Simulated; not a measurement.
An H-capped SiC nanowire along [111], 14 atoms a period besides the caps, off equilibrium:

```yaml
crystal:
  lattice:
    - [17.00000, 0.00000, 0.00000]
    - [0.00000, 16.50000, 0.00000]
    - [0.00000, 0.00000, 7.58638]
  atoms:
    - { symbol: Si, position: [0.38511, 0.50000, 0.33333] }
    - { symbol: C, position: [0.38511, 0.50000, 0.58333] }
    - { symbol: Si, position: [0.43770, 0.40615, 0.66667] }
    - { symbol: C, position: [0.43770, 0.40615, 0.91667] }
    - { symbol: Si, position: [0.43770, 0.59385, 0.66667] }
    - { symbol: C, position: [0.43770, 0.59385, 0.91667] }
    - { symbol: Si, position: [0.49029, 0.50000, 0.00000] }
    - { symbol: C, position: [0.49029, 0.50000, 0.25000] }
    - { symbol: Si, position: [0.54289, 0.40615, 0.33333] }
    - { symbol: C, position: [0.54289, 0.40615, 0.58333] }
    - { symbol: Si, position: [0.54289, 0.59385, 0.33333] }
    - { symbol: C, position: [0.54289, 0.59385, 0.58333] }
    - { symbol: Si, position: [0.59548, 0.50000, 0.66667] }
    - { symbol: C, position: [0.59548, 0.50000, 0.91667] }
    - { symbol: H, position: [0.34490, 0.42825, 0.26962] }
    - { symbol: H, position: [0.34490, 0.57175, 0.26962] }
    - { symbol: H, position: [0.32411, 0.50000, 0.63167] }
    - { symbol: H, position: [0.39749, 0.33440, 0.60296] }
    - { symbol: H, position: [0.37670, 0.40615, 0.96500] }
    - { symbol: H, position: [0.46821, 0.35171, 0.96500] }
    - { symbol: H, position: [0.39749, 0.66560, 0.60296] }
    - { symbol: H, position: [0.37670, 0.59385, 0.96500] }
    - { symbol: H, position: [0.46821, 0.64829, 0.96500] }
    - { symbol: H, position: [0.50268, 0.33440, 0.26962] }
    - { symbol: H, position: [0.62330, 0.40615, 0.26962] }
    - { symbol: H, position: [0.57339, 0.35171, 0.63167] }
    - { symbol: H, position: [0.50268, 0.66560, 0.26962] }
    - { symbol: H, position: [0.62330, 0.59385, 0.26962] }
    - { symbol: H, position: [0.57339, 0.64829, 0.63167] }
    - { symbol: H, position: [0.67589, 0.50000, 0.60296] }
    - { symbol: H, position: [0.62598, 0.44557, 0.96500] }
    - { symbol: H, position: [0.62598, 0.55443, 0.96500] }
```

Computed with PBE (plane waves to 420 eV, PAW). Mesh 1×1×4. No spin polarisation. One-dimensional cell, images about 11 Å apart. An idealised model, cut from the bulk lattice. Fermi–Dirac width 0.02 eV.

### Question
What forces act on the atoms (eV/Å, in the order given)?

### Answer
```tsv
atom	Fx	Fy	Fz
Si1	0.991	0.000	0.898
C2	0.497	0.000	-0.308
Si3	0.326	0.568	0.633
C4	0.218	0.377	-0.449
Si5	0.326	-0.568	0.633
C6	0.218	-0.377	-0.449
Si7	-0.002	0.000	0.286
C8	0.002	0.000	0.139
Si9	-0.498	0.861	0.898
C10	-0.247	0.430	-0.308
Si11	-0.498	-0.861	0.898
C12	-0.247	-0.430	-0.308
Si13	-0.658	0.000	0.633
C14	-0.433	0.000	-0.449
H15	-0.486	-0.682	-0.326
H16	-0.486	0.682	-0.326
H17	-0.064	0.000	0.035
H18	-0.445	-0.771	-0.366
H19	0.030	-0.121	0.034
H20	-0.120	-0.034	0.034
H21	-0.445	0.771	-0.366
H22	0.030	0.121	0.034
H23	-0.120	0.034	0.034
H24	-0.347	-0.762	-0.326
H25	0.834	-0.080	-0.326
H26	0.032	-0.056	0.035
H27	-0.347	0.762	-0.326
H28	0.834	0.080	-0.326
H29	0.032	0.056	0.035
H30	0.892	0.000	-0.366
H31	0.090	0.086	0.034
H32	0.090	-0.086	0.034
```
